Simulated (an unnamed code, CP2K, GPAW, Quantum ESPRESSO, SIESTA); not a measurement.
**One structure in several programs: TePb (Fm-3m, 2 atoms in the cell)**

Self-consistent single point.

```yaml
crystal:
  lattice:
    - [0.00000, 3.29608, 3.29608]
    - [3.29608, 0.00000, 3.29608]
    - [3.29608, 3.29608, 0.00000]
  atoms:
    - { symbol: Te, position: [0.00000, 0.00000, 0.00000] }
    - { symbol: Pb, position: [0.50000, 0.50000, 0.50000] }
```

Shared settings, as the unnamed code writes them: kpoints.mp_grid.grid = 9 9 9; scf.occupations.method = fixed. Potentials and cutoffs stand in the table.

```csv
code,model,pressure (GPa),cutoff
CP2K,"PBEsol, GPW, DZVP-MOLOPT-SR-GTH basis, GTH-PBE potentials (GTH_POTENTIALS)",-1.43,grid 400 Ry
GPAW,"PBEsol, GPAW PAW datasets PBEsol (made by gpaw-setup)",-2.92,550 eV
Quantum ESPRESSO,"PBEsol, PSlibrary ultrasoft (PBE) pseudopotentials",-3.05,55 Ry
SIESTA,"GGA PBEsol, numerical atomic orbitals DZP, PseudoDojo PBEsol standard norm-conserving potentials (rewritten from UPF to PSML)",-2.47,grid 400 Ry
unnamed code,"PBEsol, default PAW files made with PBE",-2.66,default
```

On the unnamed code's run: spin-orbit coupling is off.

The spread over the programs that give each value: pressure within 1.62 GPa.

CP2K and SIESTA use small atom-centred bases, whose incompleteness enters pressures, forces and empty levels differently from a plane-wave cutoff. The unnamed code's pressure is given at a fixed set of plane waves, as the other plane-wave codes print theirs. In the pressure, CP2K (by 1.49) lies more than 1 GPa from the median of the plane-wave programs. Its Pb potential has only 4 valence electrons and keeps the 5d shell in the core, while the other programs treat 5d as valence, so the basis need not be the only cause.

This mesh misses zone-boundary points where a band edge of such crystals can lie, so no gaps are given.

The starting cell comes from a database of computed structures (which also holds hypothetical and non-ambient phases and stackings), without a prior relaxation at this level. Its lattice was rescaled by a random factor within 2.5 % of one.

Left out of this page: Elk and FLEUR (not drawn, or without a comparable value).

Keys are those of the unnamed code.
